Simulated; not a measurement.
Subject: the formation energy of TaS2 (P6₃/mmc) from the elements. Reaction: 2 S (Fddd) + Ta (bcc) → TaS2 (P6₃/mmc). The sign is products less reactants. The value is per atom of the solid.

TaS2 (P6₃/mmc), 12 atoms in the cell; this is a structure built by hand that this text hasn't matched to a measured one; metallic (partly filled levels) with PBE, k-point mesh 12×12×2 on the run's own vectors.
```xyz
12
Lattice="3.3171 0.0000 0.0000 -1.6585 2.8727 0.0000 0.0000 0.0000 23.1402" Properties=species:S:1:pos:R:3 pbc="T T T"
Ta     0.0000     0.0000     0.0000
S      0.0000     1.9151     1.5478
S      1.6585     0.9576    21.5924
Ta     0.0000     0.0000     5.7850
S      1.6585     0.9576     7.3415
S      1.6585     0.9576     4.2286
Ta     0.0000     0.0000    11.5701
S      1.6585     0.9576    13.1179
S      0.0000     1.9151    10.0223
Ta     0.0000     0.0000    17.3551
S      0.0000     1.9151    18.9116
S      0.0000     1.9151    15.7987
```

S (Fddd), 32 atoms in the cell, k-point mesh 4×4×4 on the run's own vectors. Conventional cell: a = 10.3249 Å, b = 12.6972 Å, c = 24.3792 Å, α = β = γ = 90.00°.

Ta (bcc, Im-3m), 1 atom in the cell, k-point mesh 26×26×26 on the run's own vectors. Conventional cell: a = b = c = 3.287 Å, α = β = γ = 90.00°.

All numbers come from an electronic-structure code, plane waves with PAW, its PAW set soft_1, cutoff 420 eV. The structures are at rest with PBE+D3(BJ); other levels are single points on them. Neutral cells; Fermi-Dirac smearing of at most 0.10 eV in the solids, energies taken to zero width. The lattices are those relaxed with PBE+D3(BJ), so at other levels the solids can be strained, which adds to the spread. Larger cells are relaxed from a start prepared with the learned potential CHGNet, on a coarser mesh till forces fall under 0.03 eV/Å, which some starts already meet. A dispersion term (D3(BJ), or D4 for r2SCAN) was computed beside these levels and is taken off wherever the name lacks it. Space groups of crystals are read within 0.01 Å. No zero-point or thermal terms. No structure search was made; lower ones may exist. Spin-orbit coupling is left out.

Task: What is the computed value (PBE)?

Result: -1.06 eV/atom, for 2 S (Fddd) + Ta (bcc) → TaS2 (P6₃/mmc).

Task: List the value at the remaining levels and say how far they part.

Result: 
| Method | value (eV/atom) | less PBE |
|---|---|---|
| PBE+D3(BJ) | -1.11 | -0.05 |

The levels shown span 0.05 eV/atom, from PBE+D3(BJ) (-1.11) to PBE (-1.06).
